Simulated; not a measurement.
A geometry from early in the relaxation of Br on the 1x1 (10-10) surface of wurtzite ZnO (cut with top plane O + Zn), one in a 1x1 cell, started at the site 'top Zn'.

Host crystal: wurtzite ZnO, with a band gap (PBE, scalar-relativistic without spin-orbit coupling).

```xyz
17
Lattice="3.2795 0.0000 0.0000 0.0000 5.2938 0.0000 0.0000 0.0000 28.5000" Properties=species:S:1:pos:R:3 pbc="T T T"
O      1.6397     1.9981     9.5337
Zn     1.6397     5.4592     9.8703
O      0.0000     4.6170    10.4747
Zn     0.0000     2.6193    10.3425
O      0.0000     1.9680    12.3364
Zn     0.0000     5.2726    12.4339
O      1.6397     4.6064    13.3227
Zn     1.6397     2.5965    13.2567
O      1.6397     1.9595    15.1773
Zn     1.6397     5.2434    15.2433
O      0.0000     4.6149    16.1636
Zn     0.0000     2.6257    16.0661
O      0.0000     1.9701    18.0253
Zn     0.0000     5.2662    18.1575
O      1.6397     4.6449    18.9663
Zn     1.6397     2.8123    18.6297
Br     1.6397     2.8123    21.1063
```

Slab: 17 atoms, 9.4 Å thick at the start under the adsorbate (thin: gaps and levels are the slab's own); k 6x4x1, smearing 0.01 eV, dipole-corrected; one frame; start symmetry kept, larger cells not searched; spin-polarised, no spin-orbit, no U, no dispersion correction.

### Question
Which of the free atoms feel forces over three tenths of the largest in PBE run with an electronic-structure code, and what are they? Held atoms (counted from 1): 1, 2, 3, 4, 5, 6, 7, 8.

### Answer


```
atom  Fx (eV/Å)     Fy     Fz
----  ---------  -----  -----
O15        0.00   1.01  -0.67
Zn16       0.00  -0.96   0.65
O13        0.00  -0.17  -0.88
Br17       0.00  -0.15   0.50
Zn14       0.00   0.34   0.15
```
